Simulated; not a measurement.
```
CELL_PARAMETERS angstrom
      5.33281     0.03046     0.21288
      0.05204     9.96303     0.12870
      0.40497     0.13188    10.10216
ATOMIC_POSITIONS crystal
  Zr 0.54039 0.37569 0.14918
  Si 0.57598 0.38673 0.64944
  Zr 0.48902 0.88510 0.14431
  Zr 0.54365 0.87910 0.63389
  Si 0.93305 0.36526 0.39116
  Zr 0.98897 0.37967 0.89012
  Zr 0.97235 0.83691 0.36870
  Zr 0.97069 0.87826 0.89764
  Zr 0.49284 0.13360 0.39788
  Zr 0.47463 0.15553 0.86891
  Zr 0.48683 0.61198 0.39939
  Zr 0.46025 0.64939 0.88926
  Zr 0.04395 0.13001 0.13388
  Zr 0.99134 0.12898 0.62783
  Si 0.07267 0.60480 0.15236
  Zr 0.00760 0.61534 0.64340
  O  0.87841 0.49597 0.06949
  O  0.86012 0.46216 0.53870
  O  0.82388 0.99284 0.05385
  O  0.83736 0.98522 0.52040
  O  0.65072 0.44155 0.32845
  O  0.66311 0.50375 0.77091
  O  0.64599 0.95183 0.30716
  O  0.68217 0.01008 0.76964
  O  0.16773 0.97895 0.26425
  O  0.14436 0.06080 0.80049
  O  0.13537 0.47324 0.29506
  O  0.14184 0.55010 0.81620
  O  0.33045 0.01646 0.01837
  O  0.32224 0.02125 0.54977
  O  0.35423 0.53261 0.06726
  O  0.37750 0.50132 0.57135
  O  0.36870 0.20950 0.22955
  O  0.32683 0.30398 0.74430
  O  0.28974 0.71529 0.25389
  O  0.29200 0.79457 0.77592
  O  0.22057 0.27347 0.00398
  O  0.13444 0.25407 0.46847
  O  0.13231 0.73800 0.02675
  O  0.20028 0.74273 0.50863
  O  0.71857 0.25578 0.00647
  O  0.64184 0.25587 0.53214
  O  0.64727 0.77380 0.99504
  O  0.70306 0.72908 0.51003
  O  0.84723 0.23613 0.28266
  O  0.79449 0.27470 0.75006
  O  0.82481 0.69023 0.25070
  O  0.79820 0.75831 0.75468
```

The numbers are results of PBE (plane waves to 420 eV, PAW), not measurements. Scalar-relativistic, without spin–orbit coupling; PBE gaps are too small against experiment. Its k-point mesh 4×2×2, Fermi–Dirac width 0.01 eV.

### Question
Give the composition and order of this alloy cell, and its volume, bond lengths and gap.

### Answer
A 48-atom cell of (Zr,Si)O2 started in the polar orthorhombic (Pca2_1) structure, site fractions Zr 0.812, Si 0.188, short-range order -0.03 in the first shell of the mixed sites (0 is random, a negative value favours unlike neighbours), space group P1 at the end.
| Property | Result |
|---|---|
| volume per atom | 11.16 Å³ |
| O–Zr bonds | 2.245 Å on average, from 1.986 to 2.907 (98) |
| O–Si bonds | 1.832 Å on average, from 1.748 to 1.972 (17) |
| check of the structure type | not passed: over a tenth of the atoms count other neighbours than the ideal type within 1.2 times their shortest bond (scaled by covalent radii), so no mixing enthalpy is given |
| PBE gap over the mesh and listed points off it | 3.92 eV |
